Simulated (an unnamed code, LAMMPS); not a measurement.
Si well of 8 atomic layers along [001] in random Si0.8Ge0.2, Ge share that oscillates in the well

Cell 16.58 × 16.58 × 44.04 Å, Si487Ge89, 576 atoms. The well is too thin to show a full oscillation of the Ge share: five successive layers hold no Ge, and the layers next to them do. Prepared with Tersoff's 1989 multicomponent potential (SiCGe.tersoff) (LAMMPS): minimisation. 

That structure was relaxed on briefly, in the same fixed cell, with the unnamed code with PBE, support functions at accuracy medium on the grid of 370 eV. Basis: localised support functions (accuracy medium) on a full density matrix. k-points: zone centre alone; occupations: Fermi-Dirac, 0.010 eV; spin polarisation not allowed. No spin-orbit coupling.

### Question
What does DFT change in the classical structure?

### Answer
The energy falls by 0.2 meV an atom over 2 steps; atoms move by 0.009 Å root mean square, 0.02 Å at most. Forces of a few hundredths of an eV/Å remain on some atoms, so this is not yet the DFT minimum.
```tsv
quantity	classical minimum	after DFT steps
4-fold atoms (%)	100.0	100.0
spread of bond angles (°)	0.8	0.9
```
